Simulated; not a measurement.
Functionals compared on F on the 1x1 (001) surface of C54 TiSi2 (cut with top plane 2 Si + Ti), one in a 1x1 cell, started at the site 'top Ti', in the program (plane waves, PAW). The structure was relaxed with PBE; the other rows are single points on it, each with its references at the same level. Cutoff 420 eV (500 eV for r2SCAN).

Host crystal: C54 TiSi2, a metal or without a clear band gap (PBE).

Slab: 13 atoms, 6.4 Å thick at the start under the adsorbate (thin: gaps and levels are the slab's own); k 8x8x1, smearing 0.1 eV, dipole-corrected; 6 atoms held, the rest relaxed; held to the start's symmetry, so lower structures may exist; no spin, no spin-orbit, no U, no dispersion correction. At the end it is bonded to Ti. In PBE it is, or lies within 0.03 eV of, the lowest of the starts that converged. These notes are the PBE run's. Adsorption energies are against ½ F2(g). A negative adsorption energy means that the adsorbate is more stable on the surface than in its reference.

```tsv
functional	adsorption energy (eV)	work function of the top face (eV)	change of the work function (eV)	rough cost of the single point
PBE	-4.41	5.98	2.27	–
RPBE	-4.28	5.88	2.30	roughly 70 core-seconds
r2SCAN	[?]	[?]	[?]	very roughly 110 core-seconds
```

Problem. What belongs in the gaps?

Solution. 
- r2SCAN, adsorption energy (eV): -4.69
- r2SCAN, work function of the top face (eV): 6.10
- r2SCAN, change of the work function (eV): 2.41

The program is a code for electronic structure.
